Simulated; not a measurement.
A 64-atom cell of Er on the Ga site in zinc-blende GaN, charge 0, off equilibrium (a step of a relaxation). Calculation: PBE, PAW (plane waves to 420 eV). 2×2×2 shifted k-points, spin-polarised from a moment of 3 μB. The relaxation began from host sites, with small random moves. Other starts of this defect can end lower.

```
64
Lattice="9.097 0.000 0.000 0.000 0.000 -9.097 0.000 9.097 0.000" Properties=species:S:1:pos:R:3 pbc="T T T"
Er    -0.005    -0.002    -0.013
Ga     0.002     2.304    -2.296
Ga     2.314     2.339    -0.003
Ga     2.305     0.015    -2.330
N      1.132     3.400    -1.146
N      1.115     1.139    -3.422
N      3.425     1.128    -1.126
N      3.415     3.406    -3.418
Ga    -0.019     4.544    -0.011
Ga    -0.016     6.801    -2.330
Ga     2.309     6.782    -0.020
Ga     2.276     4.553    -2.292
N      1.204     7.866    -1.224
N      1.147     5.663    -3.436
N      3.420     5.664    -1.150
N      3.429     7.942    -3.432
Ga     0.019    -0.004    -4.547
Ga    -0.014     2.323    -6.817
Ga     2.268     2.289    -4.556
Ga     2.305     0.028    -6.801
N      1.141     3.431    -5.675
N      1.222     1.225    -7.830
N      3.429     1.158    -5.664
N      3.415     3.430    -7.954
Ga    -0.002     4.548    -4.551
Ga    -0.025     6.788    -6.809
Ga     2.275     6.824    -4.553
Ga     2.268     4.568    -6.818
N      1.122     7.974    -5.664
N      1.137     5.683    -7.939
N      3.410     5.687    -5.687
N      3.429     7.962    -7.938
Ga     4.538     0.001    -0.023
Ga     4.549     2.284    -2.284
Ga     6.770     2.325    -0.015
Ga     6.786     0.014    -2.336
N      5.667     3.432    -1.138
N      5.667     1.151    -3.431
N      7.877     1.257    -1.216
N      7.934     3.438    -3.427
Ga     4.542     4.556     0.007
Ga     4.549     6.816    -2.283
Ga     6.775     6.814     0.010
Ga     6.814     4.560    -2.277
N      5.674     7.947    -1.114
N      5.686     5.687    -3.411
N      7.935     5.686    -1.133
N      7.969     7.948    -3.430
Ga     4.546    -0.006    -4.552
Ga     4.554     2.279    -6.819
Ga     6.819     2.281    -4.563
Ga     6.765     0.028    -6.791
N      5.673     3.416    -5.679
N      5.694     1.134    -7.942
N      7.927     1.134    -5.680
N      7.968     3.397    -7.943
Ga     4.541     4.552    -4.545
Ga     4.529     6.834    -6.826
Ga     6.815     6.830    -4.553
Ga     6.805     4.551    -6.806
N      5.670     7.949    -5.677
N      5.657     5.670    -7.935
N      7.935     5.668    -5.668
N      7.838     7.858    -7.865
```

Which atoms (counted from 1) feel the largest forces, and how much energy is released by the end of this relaxation?


```csv
atom,Fx,Fy,Fz,size (eV/Å)
N13,0.82,-0.40,-0.76,1.19
N39,-0.75,0.01,-0.64,0.99
```
Relaxation lowers the energy by 0.30 eV.
